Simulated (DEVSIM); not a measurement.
Device: TiN/Ta2O5/p-Ge capacitor, at 300 K.

Layer 1 from the left is Ta2O5, thickness (nm) 2.60. Layer 2 from the left is Ge, thickness (nm) 6900, Na (cm⁻³) 7.5e15.

Metal gate on the left, work function 4.7 eV. Fixed charge at the semiconductor interface 9.9e10 cm⁻² (in units of +e); no interface traps.

Constants are typed, rounded textbook-type inputs, not results; the design itself was drawn at random and stands for no fabricated device. Values at 300 K.

Ta2O5: gap (eV) 4.4, affinity (eV) 3.3, permittivity 24. Ge: gap (eV) 0.664, affinity (eV) 4, permittivity 16, Nc (cm⁻³) 1.04e19, Nv (cm⁻³) 6e18.

Model (solved in DEVSIM): 1D Poisson equation in equilibrium, Boltzmann statistics, complete ionisation; no quantum confinement or tunnelling. Metal contacts follow the ideal Schottky-Mott rule: no Fermi-level pinning, no interface dipoles.

Q: What does the simulation give for the flat-band voltage, the threshold voltage (band bending 2φF)?

A: flat-band voltage 0.21 V; threshold voltage (band bending 2φF) 0.51 V.
